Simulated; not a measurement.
**Ru: uniaxial strain ε_xx = −1.00 %**

Base system: Ru in the hcp (Mg type) structure (space group P6_3/mmc, No. 194; a = 2.7219 Å, c = 4.2940 Å; relaxed with 0.1 eV smearing). Axes: x lies along a and z along c of the hexagonal cell.

Perturbation: uniaxial strain ε_xx = −1.00 %, all other strain components held at zero, atoms relaxed at fixed cell.

Computed with PBE (PAW, without spin-orbit coupling). Settings: 24×24×14 k-points, 0.1 eV Fermi–Dirac smearing.

```json
[
 {"quantity": "volume per atom", "base": "13.78 Å³", "changed": "13.64 Å³", "shift": "-0.14 Å³"},
 {"quantity": "space group", "base": "P6_3/mmc (No. 194)", "changed": "Cmcm (No. 63)", "shift": "–"},
 {"quantity": "shortest interatomic distance", "base": "2.661 Å", "changed": "2.655 Å", "shift": "-0.006 Å"},
 {"quantity": "energy relative to the base (free energy F)", "base": "0 meV/atom", "changed": "+2.5 meV/atom", "shift": "+2.5 meV/atom"},
 {"quantity": "pressure (mean of the normal stresses, compression positive)", "base": "0.0 GPa", "changed": "3.2 GPa", "shift": "+3.2 GPa"},
 {"quantity": "band gap", "base": "zero", "changed": "zero", "shift": "–"},
 {"quantity": "stress (xx, yy, zz, yz, xz, xy; compression positive)", "base": "–", "changed": "(5.9, 1.9, 1.7, 0.0, 0.0, 0.0) GPa", "shift": "–"}
]
```

Whether these cells are dynamically stable was not tested. The final runs are not spin-polarised.
